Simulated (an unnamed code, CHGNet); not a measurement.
For Mo3Ge (Pm-3n, No. 223, 8 atoms in the cell; start mp-494), the machine-learned potential CHGNet 0.3.0 (trained on PBE and PBE+U data) gives:

```
Item                        Result
------------------  --------------
lattice constant a         4.968 Å
formation enthalpy  -0.242 eV/atom
```

Task: What does LDA (plane waves, PAW; the unnamed code) give for the same quantities?

Result: 
- lattice constant a: 4.878 Å (shrinks by 1.8 %)
- formation enthalpy: -0.204 eV/atom (moves by +0.038 eV/atom)

Changes are worked out from the printed values.

Unless a cell is named, each level is at its own relaxed cell (CHGNet 0.3.0 15.33, LDA 14.51 Å³/atom).

Caveats: the relaxation could not lower the start's symmetry, so the cell can be a saddle point above a distorted one (CHGNet 0.3.0, LDA). The unnamed code's density-functional and Hartree–Fock values are scalar-relativistic unless marked +SOC, with PAW data made under PBE.

A start named mp-… is a Materials Project structure, which need not be a measured phase.
